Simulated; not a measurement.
The parent structure is CdTe in the rock salt structure (space group Fm-3m, No. 225; a = 6.000 Å; relaxed with 0.1 eV smearing). Axes: x, y, z lie along the cube axes.

It is then changed as follows: compressive biaxial strain of 0.18 % in the plane normal to [110], as in epitaxy on a mismatched substrate; the out-of-plane cell vector and the atoms relax.

Levels (PAW): PBEsol (420 eV, no spin-orbit coupling); r2SCAN (500 eV, no spin-orbit coupling).

The geometry is relaxed with PBEsol.

| Property | Result |
|---|---|
| PBEsol pressure | 0.1 GPa |

With r2SCAN at the same geometry, the pressure rises by 2.4 GPa to 2.5 GPa.

Single points use the geometry relaxed with PBEsol. Their cutoffs differ, which shifts pressures a little. No phonon test of stability was made. The final runs are not spin-polarised. This is not the structure that CdTe has at room temperature and ambient pressure.
